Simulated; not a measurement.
## Effect of Al → Tl on Nb3Al

Start from Nb₃Al in the A15 (Cr3Si type) structure (space group Pm-3n, No. 223; a = 5.1435 Å; a cell from a computed database, its experimental status unchecked).

The change: full substitution Al → Tl, then cell and atoms are relaxed.

The values are results of an electronic-structure code, PBEsol, PAW, cutoff 420 eV, no spin-orbit coupling, not measurements. k-mesh 9×9×9 (Γ-centred); smearing 0.05 eV (Fermi–Dirac).

The volume per atom grows by 1.39 Å³ (17.01 Å³ → 18.40 Å³) and the density grows by 3.44 g/cm³, from 7.46 g/cm³ to 10.90 g/cm³. The lattice parameter a goes up by 0.1362 Å, from 5.143 Å to 5.280 Å and the band gap remains zero.

Final structure:

```xyz
8
Lattice="5.2797 0.0000 0.0000 0.0000 5.2797 0.0000 0.0000 0.0000 5.2797" Properties=species:S:1:pos:R:3 pbc="T T T"
Tl     0.0000     0.0000     0.0000
Tl     2.6398     2.6398     2.6398
Nb     1.3199     0.0000     2.6398
Nb     3.9598     0.0000     2.6398
Nb     2.6398     3.9598     0.0000
Nb     2.6398     1.3199     0.0000
Nb     0.0000     2.6398     3.9598
Nb     0.0000     2.6398     1.3199
```

Whether these cells are dynamically stable was not tested. The final runs are not spin-polarised. Nb3Al is a superconductor with no magnetic order, so this suits it; for Nb3Tl, spin polarisation was not tried.
